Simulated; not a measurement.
Coverage and cell size: F on 1x1 and 2x2 cells of the (001) (indexed on the two-atom tetragonal cell) surface of TiAl (cut with top plane Ti), one adsorbate a cell. Energies against ½ F2(g), without zero-point or thermal terms. Symmetry held each F over its starting site while its height relaxed, so a listed site need not be a minimum. Heights are over the mean of all top Ti atoms, so on the 2x2 cell they also count how far F pulls its own Ti neighbours out of the layer. The slab has five atomic layers, the lower two fixed.

The numbers are results of PBE (plane waves to 420 eV, PAW), not measurements.

```csv
"site, area an adsorbate",atoms,E_ads (eV),height (Å),Δ work function (eV),rough cost
"bridge Ti-Ti (span 2.8 Å), 8 Å²",6,-5.02,1.40,…,roughly 50 core-seconds
"bridge Ti-Ti (span 2.8 Å), 32 Å²",21,-5.01,1.56,-0.22,roughly 5 core-minutes
"hollow Ti-Ti-Ti-Ti over Al at depth 1.9 Å, 8 Å²",6,…,1.16,-0.04,very roughly 29 core-seconds
"hollow Ti-Ti-Ti-Ti over Al at depth 1.9 Å, 32 Å²",21,-4.93,1.14,-0.41,roughly 2.5 core-minutes
"top Ti, 8 Å²",6,-4.55,1.75,…,very roughly 50 core-seconds
"top Ti, 32 Å²",21,-4.59,1.96,0.20,roughly 5 core-minutes
```

Q: Complete the blanks.

A: 
- bridge Ti-Ti (span 2.8 Å), 8 Å², Δ work function (eV): 1.20
- hollow Ti-Ti-Ti-Ti over Al at depth 1.9 Å, 8 Å², E_ads (eV): -4.83
- top Ti, 8 Å², Δ work function (eV): 2.85
